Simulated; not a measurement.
By hand: energy of one form of MgTe over another

Consider the energy of one form of MgTe over another. The value is E(A) − E(B), in meV per atom.

A: MgTe (P6₃/mmc), 4 atoms in the cell; this is a structure built by hand that this text hasn't matched to a measured one.
```
CELL_PARAMETERS angstrom
      4.90247     0.00000     0.00000
     -2.45124     4.24566     0.00000
      0.00000     0.00000     6.22571
ATOMIC_POSITIONS crystal
  Mg 0.33333 0.66667 0.25000
  Te 0.33333 0.66667 0.75000
  Mg 0.66667 0.33333 0.75000
  Te 0.66667 0.33333 0.25000
```

B: MgTe (wurtzite, P6₃mc), 4 atoms in the cell. Conventional cell: a = 4.6095 Å, b = 4.6095 Å, c = 7.4982 Å, α = 90.00°, β = 90.00°, γ = 120.00°.

The program with PAW potentials; structures come from PBE relaxations, nuclei static, no net charge. The program runs with its PAW set soft_1. Other levels take these structures. The lattices are those relaxed with PBE, so at other levels the solids can be strained, which adds to the spread. Neither level includes a dispersion term: the D3(BJ) term computed beside PBE is taken off, and LDA was run without one. Space groups of crystals are read within 0.01 Å. Spin-orbit coupling is left out. No phonons were computed, so the higher form may be unstable once its symmetry is let go.

Total energies of the cells in eV, at zero smearing width. They compare only within one column; the weights balance every element.

```csv
cell,atoms,weight,PBE,LDA
A: MgTe (P6₃/mmc),4,+1,-17810.91635,-17460.81589
B: MgTe (wurtzite),4,−1,-17811.24138,-17461.06932
```

PBE: (-17810.91635) − (-17811.24138) = 0.325 eV; dividing by 4 atoms gives 81 meV/atom.

LDA: (-17460.81589) − (-17461.06932) = 0.253 eV; dividing by 4 atoms gives 63 meV/atom.

What follows from the PBE value: Against the thermal energy at 300 K, k_BT = 25.9 meV, the difference of 81.3 meV per atom is 3.1 k_BT. To turn the order at 1000 K, where k_BT = 86.2 meV, the higher one would need 0.94 k_B per atom more entropy.
